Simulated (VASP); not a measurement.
# BN: energy against strain

BN (layered hexagonal, P6_3/mmc, 10.456 Å³/atom and stress up to 0.29 GPa in the relaxed cell, c along z) under a strain ε along c (axis z), the other axes held. PBE in VASP (plane waves, PAW), 600 eV, 18×18×6 Γ-centred mesh, Gaussian smearing 0.05 eV; ions are relaxed, or left where forces stay under 0.02 eV/Å, within the symmetry of each cell. Against the start cell, which lies near the measured one, the relaxed cell differs by 15.7 % in volume and 14.8 % in c; the values below rest on it. Its relaxation along c stopped short of the energy minimum, so zero strain isn't the equilibrium spacing, and the energy still falls as the layers move apart.

Here s stands for strain and y for E less E0.

| strain (%) | E less E0 (meV/atom) |
|---|---|
| -3.00 | ? |
| -1.50 | 0.48 |
| -1.00 | 0.31 |
| -0.50 | 0.15 |
| 0.00 | 0.00 |
| 0.50 | -0.13 |
| 1.00 | -0.26 |
| 1.50 | -0.37 |

### Question
Fit y against s with a parabola, and predict the withheld value at s = -3.00.

### Answer
Least squares gives y = 0.002 - 0.2836·s + 0.0233·s². Residuals (row less fit): 0.000, 0.001, 0.000, -0.002, 0.004, -0.002, 0.001; standard error 0.002 (degrees of freedom: 4). Twice the quadratic coefficient over the volume, 2 × 0.0233 meV × 10⁴ × 0.1602 / 10.456 Å³, is the curvature along c at this stretched, still stressed cell, 7.1 ± 0.3 GPa (± standard error of the fit, which holds the terms cut off), and not the equilibrium elastic constant C33. At the withheld row, y = 0.002 - 0.2836 × (-3.0) + 0.0233 × (-3.0)² = 1.063 meV/atom. The calculation gives 1.09 meV/atom, 0.027 meV/atom above the prediction (1.8 % of the range of y in the table). The row lies outside the fitted rows, so this is an extrapolation. The scatter of the fitted rows lies at the last printed digit.

A polynomial of degree 3 through the 12 other runs of the series gives 1.08 there, so most of the miss is curvature that the fit leaves out. For BN: without a dispersion term in the relaxation, distances and binding between the weakly bound layers, chains or molecules are unreliable, and so is what depends on them. Rows are the converged runs of the series near zero and its far end, less any whose ions stayed unrelaxed beside relaxed ones; series whose fitted rows scatter by over a few per cent of the range, as at a crossing or softening among them, aren't shown in this form. Most that stay on the fit to the last digits aren't either.
